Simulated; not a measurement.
# How far PBE and r2SCAN part for Na2CO3, pressure 3 GPa

Base system: Na2CO3 (space group P6_3/mmc, No. 194; a = 5.276 Å, c = 6.355 Å; a cell from a computed database, its experimental status unchecked).

(Cell as relaxed with PBE.)

Levels (PAW): PBE (420 eV, no spin-orbit coupling); r2SCAN (500 eV, scalar-relativistic without spin-orbit coupling).

Each level relaxes its own structure.

| base | PBE | r2SCAN |
|---|---|---|
| volume per atom | 12.76 Å³ | 12.04 Å³ |
| lattice parameter a | 527.6 pm | 521.6 pm |
| band gap | 3.18 eV | 3.98 eV |

Modification: a hydrostatic pressure of 3 GPa.

```tsv
quantity	PBE	r2SCAN
band gap	3.43 eV	4.23 eV
valence-band top at Γ (three highest levels, from the VBM)	0.00, -0.13, -1.74 eV	0.00, -0.17, -1.78 eV
electron mass	0.58 mₑ along c, 0.62 mₑ across (at Γ)	0.54 mₑ along c, 0.63 mₑ across (at Γ)
c/a ratio	1.162	1.138
```

PBE's band gap lies 0.80 eV below r2SCAN's; PBE's c/a ratio lies 0.024 above r2SCAN's. Neither level is exact; r2SCAN is the comparison here, not a measurement.

Load acts through the strain it causes; cell and atoms are relaxed under it. Masses are band curvatures over ±0.01 Å⁻¹ around the edge. Whether these cells are dynamically stable was not tested.
